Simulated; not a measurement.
## Be vacancy + 1 H in wurtzite BeO

Method: PBE, PAW (plane waves to 420 eV). Cell: 96 sites, 3×2×2; final energies on a 2×2×2 shifted mesh. Sites at the start: the Be site; 1 H on the vacancy's neighbours. Charged cells carry a point-charge image correction with potential alignment at far atoms. Dielectric constants: PBE linear response of the host. A cell of this size leaves errors of a few tenths of an eV.  Spin–orbit coupling is left out. Each state is the lowest found from its start.

```tsv
charge	moment (μB)	largest move off a lattice site (Å)	image correction with alignment (eV)	above the lowest spin state (eV)
+1†	0 in all, 0.39 on one atom	0.23	0.13	0.00
+1†	not spin-polarised	0.18	0.11	0.13
0	1.0	0.16	0.00	0.00
−1	not spin-polarised	0.14	0.41	0.00
```

† Not settled in this cell, so no level is given: charge +1: level within 0.1 eV of a band edge or past it.

Starting moments that weren't kept: charge +1 began with 2 μB and ended with 0.0.

Transition levels above the valence-band maximum: ε(0/−1) = 0.98 eV. On the lower envelope of the bound states, inside the gap: (0/−1) at 0.98 eV.

Flagged in the runs: a host whose relaxation on this sampling wasn't shown to rest, a strain field that reaches the edge of the cell.
